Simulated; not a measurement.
## Carrier properties of Mg2Ge under load (space group I4/mmm)

Given:

```
CELL_PARAMETERS angstrom
      0.00000     3.19166     3.13050
      3.19166     0.00000     3.13050
      3.19166     3.19166     0.00000
ATOMIC_POSITIONS crystal
  Mg 0.75000 0.75000 0.75000
  Mg 0.25000 0.25000 0.25000
  Ge 0.00000 0.00000 0.00000
```

Computed with r2SCAN with spin-orbit coupling, rigid bands (plane waves, PAW). Condition of this run: uniaxial stress zz = 2 GPa (compression positive) (the target of the relaxation). Cell: cell and atoms relaxed with r2SCAN, then loaded as said.

```yaml
band_gap: 0.27 eV
hole conductivity mass (300 K, dilute): 0.45 (x), 0.45 (y), 0.38 (z) mₑ
effective density of states N_v (300 K): 8.1e18 cm⁻³
density_of_states_mass_holes: 0.47 mₑ
Seebeck coefficient, p-type 1e19 cm⁻³, 300 K: 286 μV/K
best p-type power factor at 300 K for τ = 10 fs (best axis; densities from 1e16 to 1e21 cm⁻³ tried, whether or not they can be reached): 14.7 μW/(cm·K²) at 3e20 cm⁻³
```

Rigid bands; masses and Seebeck coefficients take one relaxation time τ for all states and one kind of carrier; polarons and phonon drag are left out.
